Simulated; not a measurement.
Pair distribution function (Ga-N) of GaN (zinc blende; a metastable form), cell Ga32N32, begun in the crystal structure, above the temperature where the real material decomposes or loses its volatile element at ambient pressure [in the run: it stayed crystalline; mean temperature 1242 K (target 1250 K); density 5.76 g/cm³, volume +5 % from the start crystal's; Γ point only, which a denser mesh shifts by 0.3 GPa in pressure and 0.03 eV/Å in forces], from MD at 1242 K. All values below come from PBE (plane waves, PAW). Volume per atom 12.07 Å³, mean pressure 0.0 GPa.

```
r (Å) | g(r)
     1.18 |  0.00
     1.22 |  0.00
     1.26 |  0.00
     1.30 |  0.00
     1.34 |  0.00
     1.38 |  0.00
     1.42 |  0.00
     1.46 |  0.00
     1.50 |  0.00
     1.54 |  0.00
     1.58 |  0.00
     1.62 |  0.00
     1.66 |  0.01
     1.70 |  0.03
     1.74 | # 0.26
     1.78 | ### 0.75
     1.82 | ######## 2.00
     1.86 | ################ 3.90
     1.90 | ######################### 6.33
     1.94 | ############################## 7.54
     1.98 | ############################## 7.54
     2.02 | ########################## 6.59
     2.06 | #################### 5.04
     2.10 | ############## 3.47
     2.14 | ######### 2.24
     2.18 | ##### 1.27
     2.22 | ### 0.76
     2.26 | ## 0.41
     2.30 | # 0.20
     2.34 |  0.10
     2.38 |  0.05
     2.42 |  0.02
     2.46 |  0.02
     2.50 |  0.00
     2.54 |  0.00
     2.58 |  0.01
     2.62 |  0.00
     2.66 |  0.00
     2.70 |  0.00
     2.74 |  0.00
     2.78 |  0.00
     2.82 |  0.00
     2.86 |  0.00
     2.90 |  0.00
     2.94 |  0.00
     2.98 |  0.00
     3.02 |  0.00
     3.06 |  0.00
     3.10 |  0.00
     3.14 |  0.00
     3.18 |  0.00
     3.22 |  0.01
     3.26 |  0.02
     3.30 |  0.04
     3.34 |  0.08
     3.38 | # 0.14
     3.42 | # 0.28
     3.46 | ## 0.42
     3.50 | ### 0.71
     3.54 | ##### 1.14
     3.58 | ###### 1.51
     3.62 | ######## 2.13
     3.66 | ########### 2.76
     3.70 | ############# 3.21
     3.74 | ############### 3.79
     3.78 | ############### 3.88
     3.82 | ############### 3.84
     3.86 | ############### 3.73
     3.90 | ############# 3.24
     3.94 | ########### 2.70
     3.98 | ######## 2.13
     4.02 | ###### 1.55
     4.06 | #### 1.07
     4.10 | ### 0.71
     4.14 | ## 0.39
     4.18 | # 0.22
     4.22 |  0.11
     4.26 |  0.06
     4.30 |  0.03
     4.34 |  0.01
     4.38 |  0.00
     4.42 |  0.00
     4.46 |  0.00
     4.50 |  0.01
     4.54 |  0.02
```

Question: State where the first shell ends and the number of neighbours in it.

Answer: g is nil from 2.6 to 3.2 Å, so any cut there serves; 4.0 N round each Ga and 4.0 Ga round each N in the shell, from n = 4πρ∫r²g(r)dr, with ρ the number density of the neighbour species alone (half that of all atoms).
